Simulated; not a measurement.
Consider the following.

```yaml
crystal:
  lattice:
    - [5.40596, 0.00000, 0.00000]
    - [0.00000, 5.40596, 0.00000]
    - [0.00000, 0.00000, 4.00085]
  atoms:
    - { symbol: W, position: [0.50000, 0.00000, 0.94032] }
    - { symbol: W, position: [0.00000, 0.50000, 0.05968] }
    - { symbol: O, position: [0.50000, 0.00000, 0.50221] }
    - { symbol: O, position: [0.00000, 0.50000, 0.49779] }
    - { symbol: O, position: [0.25000, 0.25000, 0.00000] }
    - { symbol: O, position: [0.25000, 0.75000, 0.00000] }
    - { symbol: O, position: [0.75000, 0.75000, 0.00000] }
    - { symbol: O, position: [0.75000, 0.25000, 0.00000] }
```

No spin polarisation.

Method: DFT with PBEsol, PAW potentials and a 420 eV plane-wave cutoff, no spin-orbit coupling. Γ-centred 6×6×8 mesh, Fermi–Dirac width 0.05 eV.

Task: Predict the width of the top valence band, band gap, pressure and smallest direct gap.

Result: The width of the top valence band is 1.43 eV and the band gap is 0.52 eV. The pressure (mean of the normal stresses, compression positive) is -8.33 GPa. The smallest direct gap comes out as 0.53 eV.

Spin-orbit coupling, missing from the scalar runs, can matter with W. The cells carry an imposed strain or load. Whether these cells are dynamically stable was not tested. The cell was made from WO3 (space group P4/nmm, No. 129) by this change: isotropic strain +1.72 %.
